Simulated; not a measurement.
## Na, response to strain

Base system: Na in the bcc (W type) structure (space group Im-3m, No. 229; a = 4.1735 Å; relaxed with 0.1 eV smearing). Axes: x, y, z lie along the cube axes.

Strains are applied to the cell and any free atomic positions relax; under biaxial strain the out-of-plane vector relaxes too.

Computed with PBEsol (PAW, spin-orbit coupling left out).

Notes on the quantities. in-plane stress: mean in-plane stress (compression positive); energy relative to the base: free energy F.

```tsv
change	out-of-plane strain	in-plane stress	energy relative to the base
base	–	–	0 meV/atom
biaxial strain −3.00 %, plane normal [001], relaxed out of plane	+5.90 %	0.0 GPa	+0.5 meV/atom
biaxial strain −2.00 %, plane normal [001], relaxed out of plane	+3.72 %	0.0 GPa	+0.3 meV/atom
biaxial strain −1.00 %, plane normal [001], relaxed out of plane	+1.74 %	0.0 GPa	+0.1 meV/atom
biaxial strain +0.50 %, plane normal [001], relaxed out of plane	[?]	0.0 GPa	0.0 meV/atom
biaxial strain +1.00 %, plane normal [001], relaxed out of plane	-1.59 %	0.0 GPa	+0.1 meV/atom
biaxial strain +1.50 %, plane normal [001], relaxed out of plane	[?]	-0.1 GPa	+0.2 meV/atom
biaxial strain +2.00 %, plane normal [001], relaxed out of plane	-2.98 %	-0.1 GPa	+0.4 meV/atom
biaxial strain +2.50 %, plane normal [001], relaxed out of plane	-3.62 %	-0.1 GPa	+0.7 meV/atom
biaxial strain +3.00 %, plane normal [001], relaxed out of plane	-4.22 %	[?]	[?]
```

Task: What belongs in the blanks?

Result: 
- biaxial strain +0.50 %, plane normal [001], relaxed out of plane, out-of-plane strain: -0.81 %
- biaxial strain +1.50 %, plane normal [001], relaxed out of plane, out-of-plane strain: -2.29 %
- biaxial strain +3.00 %, plane normal [001], relaxed out of plane, in-plane stress: -0.2 GPa
- biaxial strain +3.00 %, plane normal [001], relaxed out of plane, energy relative to the base: +1.1 meV/atom

Stability against distortions was not tested.
